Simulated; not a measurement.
**SnS2 in the CdI2 type structure (space group P-3m1, No. 164; layered, stacked along the Cartesian z axis)**

SnS2 has the trigonal space group P-3m1 (No. 164), the CdI2 type structure, Pearson symbol hP3. Cell: a = 3.661 Å, b = 3.661 Å, c = 5.964 Å, α = 90.00°, β = 90.00°, γ = 120.00°. Sn on 1a is surrounded by 6 S at 2.571 Å (octahedral). S on 2d is surrounded by 3 Sn at 2.571 Å (trigonal pyramidal). (Neighbours: up to the widest gap in distance over summed covalent radii, below 1.35, at either atom; cation-cation and far metal-metal contacts left out.)

Method: r2SCAN+rVV10, scalar-relativistic without spin-orbit coupling. k-mesh 10×10×6 (Γ-centred); smearing 0.05 eV (Fermi–Dirac).

| Property | Value |
|---|---|
| Volume per atom | 23.07 Å³ |
| Density | 4.39 g/cm³ |
| Band gap | 1.76 eV, indirect, Γ → L–M (33 % along) |
| Total energy | -2616.240 eV/atom (σ→0; compares only within this code and set-up) |

No phonon test of stability was made.
